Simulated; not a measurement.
## How the cohesive energy of InAs (Fm-3m, No. 225, 2 atoms in the cell; start mp-21391; another space group than a measured phase of this formula) moves with the method

No measured value is used here.

| level (code) | value (eV/atom) | cell (Å³/atom) |
|---|---|---|
| LDA | 3.61 | 21.97 |
| PBE | 2.68 | 23.78 |
| PBEsol | 3.13 | 22.59 |
| PBE-D3(BJ) | 3.07 | 22.80 |
| r²SCAN | … | 22.96 |
| r²SCAN+rVV10 | … | 22.65 |

Task: Complete the blanks.

Result: 
- r²SCAN, value (eV/atom): 2.78
- r²SCAN+rVV10, value (eV/atom): 3.02

Density-functional levels without +SOC have no spin–orbit coupling, which shifts binding energies of heavy elements. LDA, PBE, PBEsol, PBE-D3(BJ), r²SCAN, r²SCAN+rVV10: the relaxation could not lower the start's symmetry, so the cell can be a saddle point above a distorted one. Each level is taken at its own relaxed cell. Cutoffs differ between the levels. The program's density-functional and Hartree–Fock values are scalar-relativistic unless marked +SOC, with PAW data made under PBE.

A start named mp-… is a Materials Project structure, which need not be a measured phase.
